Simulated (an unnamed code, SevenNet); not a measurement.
## C axis length of ZnS (model structure, started from the litharge type, P4/nmm, No. 129, 4 atoms in the cell) at several levels of theory

No measured value is used here.

| level (code) | value (Å) |
|---|---|
| SevenNet-0 | 4.599 |
| LDA (unnamed code) | 4.026 |
| PBE (unnamed code) | 5.563 |
| PBE-D3(BJ) (unnamed code) | 3.869 |
| r²SCAN (unnamed code) | 4.359 |
| r²SCAN+rVV10 (unnamed code) | 4.012 |

The first-principles cells differ widely in shape among themselves, and SevenNet-0's c axis lies inside their range, though well below that of PBE. SevenNet-0: the cell moved over 20 % in volume from its start. Cutoffs differ between the levels. The unnamed code's density-functional and Hartree–Fock values are scalar-relativistic unless marked +SOC, with PAW data made under PBE.

Machine-learned potentials (SevenNet-0) are trained on DFT data: a solid inside that data is no test of them.

A model structure was made by putting elements into a prototype or built by hand; it is no filed structure, need not be a known phase, and can be a saddle point held by its symmetry.

The unnamed code is a first-principles code.
